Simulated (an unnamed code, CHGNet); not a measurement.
1T (CdI2-type) MgCl2: properties by level of theory

| level (code) | lattice parameter a (Å) | lattice parameter c (Å) |
|---|---|---|
| CHGNet-r²SCAN | ___ | 5.974 |
| PBE (unnamed code) | 3.675 | 6.790 |
| PBE-D4 (unnamed code) | 3.632 | ___ |

Question: Complete the blanks.

Answer: 
- CHGNet-r²SCAN, lattice parameter a (Å): 3.646
- PBE-D4 (unnamed code), lattice parameter c (Å): 5.921

Caveats: each level relaxed its own cell. Plain PBE has no dispersion term, which matters for the spacing of the layers (c). The unnamed code's density-functional and Hartree–Fock values are scalar-relativistic unless marked +SOC, with PAW data made under PBE.

The computed numbers hold no vibrational or temperature effects.
